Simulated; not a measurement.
Consider Ca in the fcc (Cu type) structure (space group Fm-3m, No. 225; a = 5.569 Å; relaxed with 0.1 eV smearing). Axes: x, y, z lie along the cube axes.

The values are results of r2SCAN (plane waves to 500 eV, PAW, no spin-orbit coupling), earlier PAW set, not measurements.

A first run, uniaxial strain ε_zz = −1.75 %, gives secant values C11 ≈ 23 GPa and C12 ≈ 16 GPa from its stress. A second run applies isotropic strain −1.24 %.

Task: What does linear elasticity predict for the bulk modulus −ΔP/(ΔV/V₀) in the second run, and what does the run give?

Result: Linear elasticity: (C11 + 2 C12)/3 = 18 GPa. The run gives 19 GPa; any difference comes from nonlinear terms at these strains and numerical noise.

No phonon test of stability was made.

The program is a first-principles code.
